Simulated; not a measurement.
V_Ru+Pd_Ru (hcp Ru host)

All values below come from PBE, PAW (plane waves to 420 eV). Set-up: 48-site cell; 4×4×4 shifted k-points; start: the Ru site; Ru 2.66 Å away; not converged in cell size; the relaxation kept the symmetry of the starting site; relaxed from one start, so a lower configuration may exist; flagged in the runs: a host that isn't quite at rest in this cell.

Neighbours after relaxation, in Å: of the emptied site: Pd 2.60, Ru 2.63, Ru 2.63, Ru 2.63, Ru 2.65, Ru 2.65, Ru 2.71, Ru 2.71 (the shell may go on); of the Pd atom: Ru 2.67, Ru 2.67, Ru 2.69, Ru 2.69, Ru 2.70, Ru 2.73, Ru 2.73, Ru 2.75 (the shell may go on).

Formation energies E_f are those of the neutral cell. Chemical conditions: host crystal and elements as references (Δμ(Ru) = 0.00 eV, Δμ(Pd) = 0.00 eV; Pd taken from its element, since no compound that bounds it was computed at this level; only phases computed here count, gases as isolated molecules at 0 K). Reference phases: Pd: fcc Pd, Ru: hcp Ru.

The name describes the start; the neighbours show where the atoms ended.

| charge | moment (μB) | largest move off a lattice site (Å) | E_f, host crystal and elements as references (eV) |
|---|---|---|---|
| 0 | not spin-polarised | 0.06 | 3.04 |

Flagged in the runs: a host that isn't quite at rest in this cell.

All states together cost roughly 40 core-minutes.
